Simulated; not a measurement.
Base system: Pb in the fcc (Cu type) structure (space group Fm-3m, No. 225).

```
Pb
1.0
    0.00000     2.51696     2.51696
    2.51696     0.00000     2.51696
    2.51696     2.51696     0.00000
Pb
1
Cartesian
  0.00000   0.00000   0.00000
```

Cartesian axes are those of the cell as printed.

The values are results of PBE, no spin-orbit coupling, not measurements.

For the base:

| Property | Result |
|---|---|
| Pressure | 0.0 GPa |
| Volume per atom | 31.89 Å³ |
| Band gap | zero |

Perturbation: compressive biaxial strain of 0.81 % in the plane normal to [110], as in epitaxy on a mismatched substrate; the out-of-plane cell vector and the atoms relax.

Q: Estimate the effect on the pressure, energy relative to the base, volume per atom and band gap.

A: The pressure (mean of the normal stresses, compression positive) goes from zero to 0.3 GPa; the energy rises by 0.7 meV/atom; the volume per atom decreases by 0.23 Å³, from 31.89 Å³ to 31.66 Å³; the band gap is still zero.

Without a gap, meshes like the base's 16×16×16 leave anisotropic stresses uncertain by several tenths of a GPa, and small strain energies with them. Whether these cells are dynamically stable was not tested.
